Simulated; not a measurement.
Consider TlSbTe2 (space group R-3m, No. 166; a = 4.4986 Å, c = 23.8405 Å (hexagonal axes)).

(Cell as relaxed with PBE.)

Levels (PAW): PBE (420 eV, scalar-relativistic without spin-orbit coupling); PBEsol (420 eV, no spin-orbit coupling).

Each level relaxes its own structure.

```csv
quantity,PBE,PBEsol
volume per atom,34.82 Å³,32.37 Å³
lattice parameter a,4.499 Å,4.418 Å
lattice parameter c,23.840 Å,22.977 Å
```

PBE's volume per atom lies 2.45 Å³ above PBEsol's (7.6 %); PBE's lattice parameter a lies 0.0803 Å above PBEsol's (1.8 %); PBE's lattice parameter c lies 0.863 Å above PBEsol's (3.8 %). Neither level is exact; PBEsol is the comparison here, not a measurement.

Whether these cells are dynamically stable was not tested.
